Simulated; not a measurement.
Consider Cu$_{3}$N (space group Pm-3m, No. 221; a = 3.7872 Å).

Level of theory: DFT with r2SCAN, PAW potentials and a 500 eV plane-wave cutoff, no spin-orbit coupling.

Carriers are added at fixed cell with a uniform background; the Fermi–Dirac width is that of 300 K.

One change was made to it. Results:

```json
[
 {"quantity": "gap between the host's bands", "base": "0.23 eV", "after": "0.13 eV"},
 {"quantity": "Fermi level relative to the doped band's edge (positive inside the band; to 0.05 eV)", "base": "–", "after": "+1.25 eV"},
 {"quantity": "gap character", "base": "indirect, R → M", "after": "indirect, R → M"}
]
```

Problem. Which of these changes matches the shifts?
(A) holes 2.0×10^21 cm⁻³
(B) holes 1.0×10^22 cm⁻³
(C) electrons 7.0×10^21 cm⁻³
(D) electrons 1.0×10^22 cm⁻³
(E) electrons 1.5×10^21 cm⁻³

Solution. C, electrons 7.0×10^21 cm⁻³. For comparison, the Fermi level from band edge in the other runs: electrons 1.5×10^21 cm⁻³ gives +0.50 eV; holes 2.0×10^21 cm⁻³ gives +0.25 eV; holes 1.0×10^22 cm⁻³ gives +0.65 eV; electrons 1.0×10^22 cm⁻³ gives +1.55 eV.

Charged cell with a jellium background: band edges are those of the host's band count, energies are not comparable with the neutral cell, and many-body gap narrowing is missing. Whether these cells are dynamically stable was not tested. All final runs are without spin polarisation. The zero or small gap of Cu3N can change with the level of theory.
